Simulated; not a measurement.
Base system: a 16-atom supercell of SnS in the GeS type structure (space group Pnma, No. 62; a = 11.1550 Å, b = 3.9998 Å, c = 4.2614 Å) at its relaxed geometry.

Level of theory: PBE-D3(BJ) (PAW, without spin-orbit coupling).

For the base:

Pressure: 0.0 GPa
Mean distance from the defect site to its nearest host atoms: 2.64 Å (a single Sn atom; two more Sn atoms lie at 2.68 Å and are not counted)

The change: one S atom is replaced by Sn, atoms relaxed at fixed cell, starting from a slightly rattled geometry.

Problem. What does the calculation give for the largest displacement of a host atom from its site in the perfect cell, pressure and mean distance from the defect site to its nearest host atoms after the change?

Solution. The largest displacement of a host atom from its site in the perfect cell amounts to 0.23 Å; the pressure goes from zero to 1.3 GPa; the mean distance from the defect site to its nearest host atoms is 2.91 Å. This is now a mean over several Sn atoms, so its difference from the single distance of 2.64 Å in the base is not the stretch of one bond.

In so small a cell the defect repeats every few ångströms: this is an ordered compound, not a dilute defect. The mesh was chosen for an insulator and is coarse for the gapless case. Seeded moments were not kept for Sn on a S site (antisite). The defect cell is spin-polarised and ends with 0.0 μB.
